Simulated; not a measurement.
Cubic perovskite RbCaF₃ (cubic form, which distorts at low temperature) was calculated with revPBE (PAW).

Run with plane-wave cutoff 520 eV, 8×8×8 k mesh, Fermi–Dirac smearing 0.01 eV, scalar-relativistic PAW data made under PBE.

Energies at three volumes about the minimum:

| V (Å³/atom) | E − E_lowest (meV/atom) |
|---|---|
| 18.960 | 0.98 |
| 19.347 | 0.00 |
| 19.734 | 0.99 |

Fit a parabola by hand: where is the minimum, what lattice constant follows, and what is the bulk modulus?

Slopes: (0.00 − 0.98)/(19.347 − 18.960) = -2.532 and (0.99 − 0.00)/(19.734 − 19.347) = 2.558 meV/Å³. Curvature E″ = 2 × (2.558 − (-2.532))/(19.734 − 18.960) = 13.152 meV/Å⁶. From the middle of the first interval, the slope vanishes at V0 = 19.1535 − (-2.532)/13.152 = 19.346 Å³/atom. B = V0 E″ = 19.346 × 13.152 meV/Å³ × 0.1602 GPa per meV/Å³ = 40.8 GPa. With 5 atoms in the cube, a = (5 × 19.346)^(1/3) = 4.590 Å. The full Birch–Murnaghan fit to all volumes gives V0 = 19.339 Å³/atom and B0 = 40.6 GPa.

Note: the cell is over a tenth larger than the published one: the level's own overestimate first of all, though another phase or state, or a fault of the published cell, is possible; the relaxation could not lower the start's symmetry, so the cell can be a saddle point above a distorted one.

The program is a quantum-chemistry and plane-wave code.
